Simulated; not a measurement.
Base system: MoP (space group P-6m2, No. 187; relaxed with 0.1 eV smearing).

```
MoP
1.0
    3.24221     0.00000     0.00000
   -1.62110     2.80783     0.00000
    0.00000     0.00000     3.19418
Mo P
1 1
Cartesian
  0.00000   0.00000   0.00000
  1.62110   0.93594   1.59709
```

Cartesian axes are those of the cell as printed.

All numbers come from plane-wave PAW DFT at the PBE level (unnamed code 420 eV), no SOC.

Before the change:

| Quantity | Result |
|---|---|
| Shortest interatomic distance | 4.650 bohr |
| Pressure | 0.0 GPa |

Now apply this change: a pure shear with ε_xz = ε_zx = 0.0391, atoms relaxed at fixed cell.

What happens to the shortest interatomic distance?

The shortest interatomic distance falls by 0.145 bohr, from 4.650 bohr to 4.505 bohr.

Estimate the effect on the pressure.

The pressure (mean of the normal stresses, compression positive) goes from zero to 1.8 GPa.

The cells carry an imposed strain or load. No phonon test of stability was made. The final runs are not spin-polarised. An odd electron count without spin: MoP.
